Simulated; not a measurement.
Input:

End structure of the (0001) surface of wurtzite ZnO, Zn-terminated, NH2 on every top atom (bottom of the slab: 2 H on 4 bottom sites):

```
CELL_PARAMETERS angstrom
      6.55898     0.00000     0.00000
     -3.27949     5.68024     0.00000
      0.00000     0.00000    31.00000
ATOMIC_POSITIONS crystal
  O  0.33503 0.16492 0.29578
  O  0.83631 0.16367 0.29507
  O  0.33631 0.66367 0.29507
  O  0.83503 0.66492 0.29578
  Zn 0.15625 0.34373 0.31501
  Zn 0.67971 0.32022 0.31686
  Zn 0.17971 0.82022 0.31686
  Zn 0.65625 0.84373 0.31501
  O  0.16667 0.33333 0.38042
  O  0.66667 0.33333 0.38042
  O  0.16667 0.83333 0.38042
  O  0.66667 0.83333 0.38042
  Zn 0.33333 0.16667 0.40107
  Zn 0.83333 0.16667 0.40107
  Zn 0.33333 0.66667 0.40107
  Zn 0.83333 0.66667 0.40107
  O  0.33281 0.16575 0.46541
  O  0.83296 0.16727 0.46554
  O  0.33296 0.66727 0.46554
  O  0.83281 0.66575 0.46541
  Zn 0.16678 0.33354 0.48645
  Zn 0.66561 0.33282 0.48690
  Zn 0.16561 0.83282 0.48690
  Zn 0.66678 0.83354 0.48645
  O  0.16788 0.33461 0.55079
  O  0.66393 0.33192 0.55120
  O  0.16393 0.83192 0.55120
  O  0.66788 0.83461 0.55079
  Zn 0.33038 0.16493 0.57266
  Zn 0.83449 0.16815 0.57191
  Zn 0.33449 0.66815 0.57191
  Zn 0.83038 0.66493 0.57266
  O  0.32569 0.16233 0.63686
  O  0.83743 0.17282 0.63594
  O  0.33743 0.67282 0.63594
  O  0.82569 0.66233 0.63686
  Zn 0.16811 0.33953 0.65895
  Zn 0.66510 0.33164 0.65902
  Zn 0.16510 0.83164 0.65902
  Zn 0.66811 0.83953 0.65895
  H  0.33648 0.16339 0.26443
  H  0.83648 0.66339 0.26443
  N  0.19651 0.37306 0.72204
  H  0.35743 0.49032 0.73465
  H  0.06916 0.36184 0.74238
  N  0.61137 0.26308 0.72089
  H  0.73181 0.34441 0.74490
  H  0.44613 0.20875 0.73277
  N  0.11137 0.76308 0.72089
  H  0.23181 0.84441 0.74490
  H  0.94613 0.70875 0.73277
  N  0.69651 0.87306 0.72204
  H  0.85743 0.99032 0.73465
  H  0.56916 0.86184 0.74238
```

Set-up: 54 atoms, 14.8 Å thick at the start with caps and adatoms; mesh 4x4x1; 0.025 eV smearing; dipole correction on; 8 atoms held, the rest relaxed; no symmetry kept but the shift by half of a + b, which makes the atoms equal in pairs; no spin (no spin-polarised run to compare, though such a face may carry moments), no spin-orbit, no U. The slab shows no gap on its mesh. It is one candidate, not shown to be the stable structure of the face.

Question: What work function of the top face does PBE give?

Answer: 4.37 eV
